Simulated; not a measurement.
AlAs, response to strain

The parent structure is AlAs in the zinc blende structure (space group F-43m, No. 216; a = 5.674 Å). Axes: x, y, z lie along the cube axes.

Strains are applied to the cell and any free atomic positions relax; under biaxial strain the out-of-plane vector relaxes too.

Method: PBEsol/PAW, no spin-orbit coupling, earlier PAW set.

Notes on the quantities. energy relative to the base: free energy F.

| variant | space group | energy relative to the base | band gap |
|---|---|---|---|
| base | F-43m (No. 216) | 0 meV/atom | 1.34 eV |
| biaxial strain −4.90 %, plane normal [001], relaxed out of plane | I-4m2 (No. 119) | +41 meV/atom | 0.91 eV |
| biaxial strain −4.02 %, plane normal [001], relaxed out of plane | I-4m2 (No. 119) | … | … |
| biaxial strain +0.38 %, plane normal [001], relaxed out of plane | I-4m2 (No. 119) | +0.2 meV/atom | 1.30 eV |
| biaxial strain +1.21 %, plane normal [001], relaxed out of plane | I-4m2 (No. 119) | +2.2 meV/atom | 1.21 eV |
| biaxial strain +1.66 %, plane normal [001], relaxed out of plane | I-4m2 (No. 119) | +4.0 meV/atom | 1.17 eV |
| biaxial strain −4.64 %, plane normal [111], relaxed out of plane | R3m (No. 160) | +53 meV/atom | 0.81 eV |
| isotropic strain +2.38 % | F-43m (No. 216) | +24 meV/atom | 1.38 eV |
| tensor shear ε_xz = −3.35 % | Imm2 (No. 44) | +17 meV/atom | 0.83 eV |
| tensor shear ε_xz = +0.79 % | Imm2 (No. 44) | +0.9 meV/atom | 1.26 eV |

What belongs in the blanks?


- biaxial strain −4.02 %, plane normal [001], relaxed out of plane, energy relative to the base: +27 meV/atom
- biaxial strain −4.02 %, plane normal [001], relaxed out of plane, band gap: 0.99 eV

No phonon test of stability was made.
